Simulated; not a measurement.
Given:

End structure of monolayer 1H WTe2 (a metastable form) under -2 % biaxial strain:

```
CELL_PARAMETERS angstrom
      3.48738     0.00000     0.00000
     -1.74369     3.02016     0.00000
      0.00000     0.00000    23.00000
ATOMIC_POSITIONS crystal
  W  0.33333 0.66667 0.50000
  Te 0.66667 0.33333 0.58010
  Te 0.66667 0.33333 0.41990
```

Slab: 3 atoms; k 12x12x1, smearing 0.025 eV, dipole-corrected; all atoms relaxed; symmetry of the start imposed; no spin, no spin-orbit, no U.

Question: Estimate the highest filled level below the top vacuum level that PBE run with an electronic-structure code returns for this input.

Answer: 4.60 eV

Question: Predict the gap of the slab on its k-mesh from PBE.

Answer: 1.27 eV
